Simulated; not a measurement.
Defect: interstitial Li in bixbyite In2O3 with all lengths changed by +1 %, charge state +1. Calculation: PBE, PAW (plane waves to 420 eV).

Cell of 80 host sites held at the strained lattice (strain from the relaxed PBE one, atoms relaxed); one k-point at (0.250, 0.250, 0.250); Fermi-Dirac width 0.01 eV, spin-restricted; finite-size errors left in. No zero-point or tunnelling terms. The charge state is imposed; whether it is stable for some Fermi level was not computed. Sites that were not tried may lie lower.

Barriers: single points on a 2×2×2 k-point mesh shifted by half a step at the bands' geometries.

A. one Li atom jumps by itself; the atom moves 2.36 Å along (0.13, 0.13, 0.13) of the unit cell; the moving atom starts with neighbours 6 In at 2.72; 3 O at 2.22, 3 O at 2.23 Å and ends with In at 2.47, 3 In at 2.65; 3 O at 2.13, 3 O at 2.47 Å; the start lies 0.36 eV above the lowest site run; saddle order not checked, on a symmetry element.
B. one Li atom jumps by itself; the atom moves 3.47 Å along (0.00, -0.25, 0.22) of the unit cell; the moving atom starts with neighbours 2 O at 1.85, 2 O at 2.10 Å and ends with 6 In at 2.72; 4 O at 2.23, 2 O at 2.23 Å; saddle order not checked, on a symmetry element.

A band can be held on a symmetry element, so unchecked saddle points there may be too high.

### Question
Order them by forward barrier (lowest first) at the level PBE, PAW.

### Answer
A (0.41 eV), B (0.78 eV)
